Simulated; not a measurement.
All values below come from PBE (plane waves to 420 eV, PAW).

Electrostatic potential energy of an electron, averaged over planes parallel to the surface, in eV from the highest filled level, for the (0001) surface of wurtzite AlN, Al-terminated, 2x2 with 3 OH on 4 top atoms (bottom of the slab: 3 H on 4 bottom sites):

| z (Å) | V (eV) |
|---|---|
| 3.95 | 3.00 |
| 4.24 | 3.00 |
| 4.52 | 3.00 |
| 4.80 | 3.00 |
| 5.08 | 3.00 |
| 5.37 | 3.00 |
| 5.65 | 3.00 |
| 5.93 | 2.99 |
| 6.21 | 2.99 |
| 6.50 | 2.98 |
| 6.78 | 2.96 |
| 7.06 | 2.92 |
| 7.34 | 2.82 |
| 7.62 | 2.59 |
| 7.91 | 1.92 |
| 8.19 | 0.59 |
| 8.47 | 0.60 |
| 8.75 | -1.73 |
| 9.04 | -7.83 |
| 9.32 | -11.81 |
| 9.60 | -10.24 |
| 9.88 | -6.79 |
| 10.17 | -5.46 |
| 10.45 | -3.88 |
| 10.73 | -0.84 |
| 11.01 | 0.50 |
| 11.30 | -2.64 |
| 11.58 | -8.66 |
| 11.86 | -11.65 |
| 12.14 | -9.23 |
| 12.43 | -5.94 |
| 12.71 | -4.86 |
| 12.99 | -2.94 |
| 13.27 | 0.09 |
| 13.56 | 0.89 |
| 13.84 | -2.94 |
| 14.12 | -8.81 |
| 14.40 | -10.97 |
| 14.69 | -8.13 |
| 14.97 | -5.25 |
| 15.25 | -4.43 |
| 15.53 | -2.42 |
| 15.81 | 0.54 |
| 16.10 | 1.01 |
| 16.38 | -3.14 |
| 16.66 | -8.93 |
| 16.94 | -10.62 |
| 17.23 | -7.58 |
| 17.51 | -4.90 |
| 17.79 | -4.08 |
| 18.07 | -1.94 |
| 18.36 | 0.90 |
| 18.64 | 0.96 |
| 18.92 | -3.62 |
| 19.20 | -8.90 |
| 19.49 | -10.00 |
| 19.77 | -6.82 |
| 20.05 | -4.20 |
| 20.33 | -2.98 |
| 20.62 | -0.54 |
| 20.90 | 2.56 |
| 21.18 | 2.80 |
| 21.46 | 1.30 |
| 21.75 | 0.75 |
| 22.03 | 1.43 |
| 22.31 | 3.87 |
| 22.59 | 6.05 |
| 22.87 | 6.73 |
| 23.16 | 6.96 |
| 23.44 | 7.04 |
| 23.72 | 7.07 |
| 24.00 | 7.09 |
| 24.29 | 7.09 |
| 24.57 | 7.09 |
| 24.85 | 7.09 |
| 25.13 | 7.09 |
| 25.42 | 7.09 |
| 25.70 | 7.09 |
| 25.98 | 7.09 |
| 26.26 | 7.09 |
| 26.55 | 7.09 |

Model: 49-atom slab, 14.2 Å thick at the start with caps and adatoms, 4x4x1 mesh, Fermi-Dirac 0.025 eV, dipole correction, 8 atoms held, the rest relaxed; no symmetry held; no spin, no spin-orbit, no U. It is one candidate, not shown to be the stable structure of the face.

The surface cell has an area of 33.94 Å². What dipole along the normal does the step between the two vacuum levels imply?

the top vacuum level lies 4.10 eV above the bottom one; p = −ε₀ A ΔV (ε₀ = 0.005526 e/(V·Å)) gives -0.77 e·Å a cell.
